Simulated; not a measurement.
Start from PbTiO$_{3}$ in the cubic perovskite structure (space group Pm-3m, No. 221; a = 3.966 Å). Axes: x, y, z lie along the cube axes.

One thing is altered: tensor shear ε_xz = +2.49 % (engineering shear γ = 0.0498); the atoms relax in the strained cell.

Levels (PAW): PBE (420 eV, no SOC); r2SCAN (500 eV, no spin-orbit coupling); HSE06 (420 eV, without spin-orbit coupling); PBE+SOC (420 eV, with spin-orbit coupling).

At the geometry relaxed with PBE, these levels gave the following band gaps, in shuffled order: (a) 1.55 eV, (b) 2.63 eV, (c) 1.50 eV, (d) 1.85 eV.

Task: Match each gap to its level.

Result: (a) PBE; (b) HSE06; (c) PBE+SOC; (d) r2SCAN.

Single points use the geometry relaxed with PBE. HSE06 was sampled on its mesh, a few special points and the semilocal edge points, so its gap is an upper bound. Differences between runs with and without spin-orbit coupling are approximate. Spin-orbit coupling, missing from the scalar runs, can matter with Pb. Stability against distortions was not tested. The runs without spin-orbit coupling are not spin-polarised. Many cubic perovskites are stable only at high temperature; tilts and polar distortions were not tested. This is not the structure that PbTiO3 has at room temperature and ambient pressure.
